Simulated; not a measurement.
Start from TlBr in the CsCl type structure (space group Pm-3m, No. 221; a = 4.053 Å).

Structures relaxed with PBE (PAW, no spin-orbit coupling).

Base:

Simulated powder pattern, Co Kα, λ = 1.79026 Å (kinematic, ideal powder, no thermal factors, no anomalous dispersion; the 8 strongest lines at most, above 2 %, up to 2θ = 90°):

```json
[
 {"2θ (°)": "25.52", "I/Imax (%)": "21", "hkl": "(100)"},
 {"2θ (°)": "36.40", "I/Imax (%)": "100", "hkl": "(110)"},
 {"2θ (°)": "44.98", "I/Imax (%)": "6.9", "hkl": "(111)"},
 {"2θ (°)": "52.42", "I/Imax (%)": "18", "hkl": "(200)"},
 {"2θ (°)": "59.18", "I/Imax (%)": "9.8", "hkl": "(210)"},
 {"2θ (°)": "65.50", "I/Imax (%)": "39", "hkl": "(211)"},
 {"2θ (°)": "77.31", "I/Imax (%)": "12", "hkl": "(220)"},
 {"2θ (°)": "88.59", "I/Imax (%)": "19", "hkl": "(310)"}
]
```

After one change:

Simulated powder pattern, Co Kα, λ = 1.79026 Å (kinematic, ideal powder, no thermal factors, no anomalous dispersion; the 8 strongest lines at most, above 2 %, up to 2θ = 90°):

| 2θ (°) | I/Imax (%) |
|---|---|
| 26.05 | 21 |
| 37.17 | 100 |
| 45.95 | 6.9 |
| 53.58 | 18 |
| 60.52 | 9.7 |
| 67.01 | 38 |
| 79.19 | 12 |
| 85.07 | 5.2 |

**Question.** Which of these changes matches the shifts?
A. isotropic strain −2.00 %
B. isotropic strain +3.00 %
C. isotropic strain −3.00 %
D. isotropic strain +1.50 %

**Answer.** A, isotropic strain −2.00 %. Its volume per atom is 31.34 Å³ against 33.29 Å³, and its space group is Pm-3m (No. 221).

Stability against distortions was not tested.
